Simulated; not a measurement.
Consider Sn in the diamond structure (space group Fd-3m, No. 227; a = 6.5688 Å).

Computed with r2SCAN (plane waves to 500 eV, PAW, no spin-orbit coupling), earlier PAW set.

For the base:

The magnetic state comes out as not spin-polarised, the density comes out as 5.56 g/cm³ and the largest site moment comes out as 0.00 μB.

Perturbation: full substitution Sn → Ni; the structure is relaxed again.

Tabulated Pauling electronegativity and covalent radius: Sn 1.96, 1.39 Å; Ni 1.91, 1.24 Å.

Q: How does this affect the magnetic state?

A: The magnetic state goes from not spin-polarised to ferromagnetic.

Q: What happens to the density?

A: The density increases by 0.58 g/cm³ to 6.14 g/cm³.

Q: Estimate the effect on the largest site moment.

A: The largest site moment goes from zero to 0.92 μB.

The magnetic state is the one reached from the starting moments; the real material's order can differ, and small cells can't hold many antiferromagnetic ones. Whether these cells are dynamically stable was not tested. As relaxed here, Ni is a hypothetical phase, not in the database extracts checked.

The program is a code for electronic structure.
